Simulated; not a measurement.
The reference is GaAgS2 in the chalcopyrite structure (space group I-42d, No. 122; a = 5.651 Å, c = 10.499 Å). Axes: x, y, z lie along a, b, c of the conventional cell.

Calculations: PBEsol (plane waves to 420 eV, PAW, no SOC).

Perturbation: a pure shear with ε_xz = ε_zx = 0.0082, atoms relaxed at fixed cell.

**Question.** Predict the stress tensor and what it implies for the stiffness.

**Answer.** Stress of the strained cell less that of the base (GPa, compression positive):
```
  -0.02    0.00   -0.44
   0.00    0.00    0.00
  -0.44    0.00   -0.02
```

Then −Δσ/γ with γ = 2ε = 0.0164 gives relaxed-ion elastic constants: C55 ≈ 27 GPa.

No phonon test of stability was made.

The program is an electronic-structure code.
